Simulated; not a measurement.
## InSe under a change: In → Ga

Consider InSe in the beta-GaS type structure (space group P6_3/mmc, No. 194; a = 4.017 Å, c = 16.933 Å; layered, stacked along the Cartesian z axis).

Now apply this change: full substitution In → Ga; the structure is relaxed again.

All numbers come from an electronic-structure code, r2SCAN+rVV10, PAW, cutoff 500 eV, no spin-orbit coupling. k-mesh 10×10×2 (Γ-centred); smearing 0.05 eV (Fermi–Dirac).

| quantity | base | changed | shift |
|---|---|---|---|
| volume per atom | 29.57 Å³ | 24.59 Å³ | -4.986 Å³ |
| c/a ratio | 4.216 | 4.293 | +0.077 |
| space group | P6_3/mmc (No. 194) | P6_3/mmc (No. 194) | – |
| shortest interatomic distance | 2.643 Å | 2.432 Å | -0.2117 Å |
| band gap | 0.85 eV | 1.46 eV | +0.61 eV |
| gap character | direct at Γ | direct at Γ | – |
| width of the top valence band | 1.76 eV | 2.33 eV | +0.57 eV |
| electron mass | 0.085 mₑ along c, 0.14 mₑ across (at Γ) | 0.15 mₑ along c, 0.14 mₑ across (at Γ) | – |
| valence-band top at Γ (three highest levels, from the VBM) | 0.00, -1.16, -1.16 eV | 0.00, -1.26, -1.26 eV | – |

Final structure:

```yaml
crystal:
  lattice:
    - [3.75407, 0.00000, 0.00000]
    - [-1.87704, 3.25112, 0.00000]
    - [0.00000, 0.00000, 16.11544]
  atoms:
    - { symbol: Ga, position: [0.33333, 0.66667, 0.67456] }
    - { symbol: Ga, position: [0.66667, 0.33333, 0.17456] }
    - { symbol: Ga, position: [0.66667, 0.33333, 0.32544] }
    - { symbol: Ga, position: [0.33333, 0.66667, 0.82544] }
    - { symbol: Se, position: [0.33333, 0.66667, 0.10270] }
    - { symbol: Se, position: [0.66667, 0.33333, 0.60270] }
    - { symbol: Se, position: [0.66667, 0.33333, 0.89730] }
    - { symbol: Se, position: [0.33333, 0.66667, 0.39730] }
```

Masses are band curvatures over ±0.01 Å⁻¹ around the edge. Whether these cells are dynamically stable was not tested.
